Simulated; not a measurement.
Step 2 of the relaxation of Cu on the Sn site in beta tin, charge 0: positions (Å) and forces (eV/Å). The numbers are results of PBE, PAW (plane waves to 420 eV), not measurements. 5×5×3 Γ-centred k-points, no spin polarisation. The relaxation began from host sites. No random moves were made, so the site's symmetry is held.

```
32
Lattice="5.9351 5.9351 0.0000 -5.9351 5.9351 0.0000 0.0000 0.0000 12.9045" Properties=species:S:1:pos:R:3:forces:R:3 pbc="T T T"
Cu     0.0000     0.0000     0.0000    0.0000    0.0000    0.0000
Sn    -2.9676     2.9676     1.6011    0.0000    0.0000    0.0155
Sn     0.0000     2.8335     0.7252    0.0000   -0.2358   -0.0473
Sn    -3.0029     5.9351     2.4058    0.1133    0.0000    0.0326
Sn     2.9676     2.9676     1.6011    0.0000    0.0000    0.0155
Sn     0.0000     5.9351     0.0000    0.0000    0.0000    0.0000
Sn     3.0029     5.9351     2.4058   -0.1133    0.0000    0.0326
Sn     0.0000     9.0367     0.7252    0.0000    0.2358   -0.0473
Sn     0.0000     0.0000     3.1007    0.0000    0.0000   -0.1904
Sn    -2.9676     2.9676     4.8321    0.0000    0.0000    0.0229
Sn     0.0000     2.9549     3.9959    0.0000    0.0382    0.0272
Sn    -2.9705     5.9351     5.6532    0.0187    0.0000    0.0263
Sn     2.9676     2.9676     4.8321    0.0000    0.0000    0.0229
Sn     0.0000     5.9351     3.1954    0.0000    0.0000    0.0027
Sn     2.9705     5.9351     5.6532   -0.0187    0.0000    0.0263
Sn     0.0000     8.9153     3.9959    0.0000   -0.0382    0.0272
Sn     0.0000     0.0000     6.4522    0.0000    0.0000    0.0000
Sn    -2.9676     2.9676     8.0724    0.0000    0.0000   -0.0229
Sn     0.0000     2.9646     7.2513    0.0000    0.0187   -0.0263
Sn    -2.9802     5.9351     8.9086    0.0382    0.0000   -0.0272
Sn     2.9676     2.9676     8.0724    0.0000    0.0000   -0.0229
Sn     0.0000     5.9351     6.4522    0.0000    0.0000    0.0000
Sn     2.9802     5.9351     8.9086   -0.0382    0.0000   -0.0272
Sn     0.0000     8.9056     7.2513    0.0000   -0.0187   -0.0263
Sn     0.0000     0.0000     9.8038    0.0000    0.0000    0.1904
Sn    -2.9676     2.9676    11.3034    0.0000    0.0000   -0.0155
Sn     0.0000     2.9322    10.4987    0.0000    0.1133   -0.0326
Sn    -3.1016     5.9351    12.1793   -0.2358    0.0000    0.0473
Sn     2.9676     2.9676    11.3034    0.0000    0.0000   -0.0155
Sn     0.0000     5.9351     9.7090    0.0000    0.0000   -0.0027
Sn     3.1016     5.9351    12.1793    0.2358    0.0000    0.0473
Sn     0.0000     8.9380    10.4987    0.0000   -0.1133   -0.0326
```

The cell's energy here lies 0.16 eV above the relaxed end, reached after 5 steps.
